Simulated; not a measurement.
Defect: Re vacancy in hcp Re, neutral cell. The step: one Re atom jumps into the vacancy from a nearby Re site; the atom moves 2.76 Å along (0.00, -0.99, 0.00) of the unit cell; the moving atom starts with neighbours 3 Re at 2.72, Re at 2.75, 4 Re at 2.77, Re at 2.79, Re at 2.81, Re at 2.82 Å and ends with Re at 2.71, 2 Re at 2.72, 3 Re at 2.76, 2 Re at 2.77, Re at 2.80, Re at 2.81, Re at 2.82 Å. A PBE band (plane-wave PAW, a 2×2×2 k-point mesh shifted by half a step along c, 36 host sites, 52 SCF runs with any check of the saddle's order, static, no finite-size correction) gives a forward barrier of 1.70 eV. The saddle point's order was not checked, and it lies on a symmetry element of the cell, where a band can be held. Forms of the defect that were not tried may lie lower.

Single points at the band's start and saddle point can refine it. Rough cost of one point, in units of the band's mean SCF on the same machine:

| Level | Cost of one point |
|---|---|
| PBE, a 4×4×3 k-point mesh shifted by half a step along c | about 5 |
| r2SCAN at 500 eV, a 2×2×2 k-point mesh shifted by half a step along c | about 2 |

**Question.** Which of these move the barrier by more than 0.1 eV, and how far does each move it?

**Answer.** Only the denser k-point mesh moves it by more than 0.1 eV; r2SCAN stays below that. PBE, a 4×4×3 k-point mesh shifted by half a step along c: +0.20 eV; r2SCAN at 500 eV, a 2×2×2 k-point mesh shifted by half a step along c: -0.08 eV. Each functional is compared with PBE at the same k-points.

The program is an electronic-structure code.
